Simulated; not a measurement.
The parent structure is ZnSe in the zinc blende structure (space group F-43m, No. 216; a = 5.733 Å). Axes: x, y, z lie along the cube axes.

All numbers come from PBE, PAW, 420 eV (no SOC).

Strains are applied to the cell and any free atomic positions relax.

One change was made to it. Results:

The valley order (the lowest conduction-band minima on the path, energy above the VBM, named in the base's zone) changes from Γ 1.15 eV; L along ⟨111⟩ 2.49 eV to Γ 1.05 eV; L along [1-1-1] 2.31 eV; L along [1-11] 2.40 eV; L along [111] 2.43 eV; the energy increases by 2.3 meV/atom; the pressure (mean of the normal stresses, compression positive) shrinks by 0.38 GPa to -0.39 GPa.

**Question.** Which of these changes matches the shifts?
A. uniaxial strain ε_yy = +1.39 %
B. uniaxial strain ε_xx = −0.59 %
C. strain tensor (xx, yy, zz, yz, xz, xy) = (+2.05, +0.00, −1.35, −0.42, +0.23, +0.59) %
D. isotropic strain −3.01 %

**Answer.** C, strain tensor (xx, yy, zz, yz, xz, xy) = (+2.05, +0.00, −1.35, −0.42, +0.23, +0.59) %. For comparison, the valley order in the other runs: uniaxial strain ε_yy = +1.39 % gives Γ 1.08 eV; L along [1-1-1] 2.44 eV; isotropic strain −3.01 % gives Γ 1.52 eV; L along ⟨111⟩ 2.64 eV; X along ⟨100⟩ 2.85 eV; uniaxial strain ε_xx = −0.59 % gives Γ 1.16 eV; L along [1-1-1] 2.48 eV.

The levels and masses belong to the bands next to the band gap. Stability against distortions was not tested.
